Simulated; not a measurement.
# Response to strain in ScAl3

Take ScAl$_{3}$ in the Cu3Au type structure (space group Pm-3m, No. 221; a = 4.107 Å; relaxed with 0.1 eV smearing) as the base. Axes: x, y, z lie along the cube axes.

Strains are applied to the cell and any free atomic positions relax.

Method: PBE, no SOC.

Notes on the quantities. energy relative to the base: free energy F.

```json
[
 {"uniaxial strain ε_zz (%)": "-3", "energy relative to the base (meV/atom)": "9.2"},
 {"uniaxial strain ε_zz (%)": "-2.4", "energy relative to the base (meV/atom)": "5.8"},
 {"uniaxial strain ε_zz (%)": "-1.8", "energy relative to the base (meV/atom)": "3.2"},
 {"uniaxial strain ε_zz (%)": "-1.2", "energy relative to the base (meV/atom)": "?"},
 {"uniaxial strain ε_zz (%)": "-0.6", "energy relative to the base (meV/atom)": "0.4"},
 {"uniaxial strain ε_zz (%)": "0", "energy relative to the base (meV/atom)": "0.0"}
]
```

**Question.** Fit ΔE = Aε² + Bε³ (ε in %) to the rows shown and predict the withheld row.

**Answer.** Least squares on the printed values gives A = 0.946 and B = -0.025 meV/atom (largest residual 0.1 meV/atom); this predicts 1.4 meV/atom, and the run gives 1.4 meV/atom, in agreement.

Whether these cells are dynamically stable was not tested. All final runs are without spin polarisation.
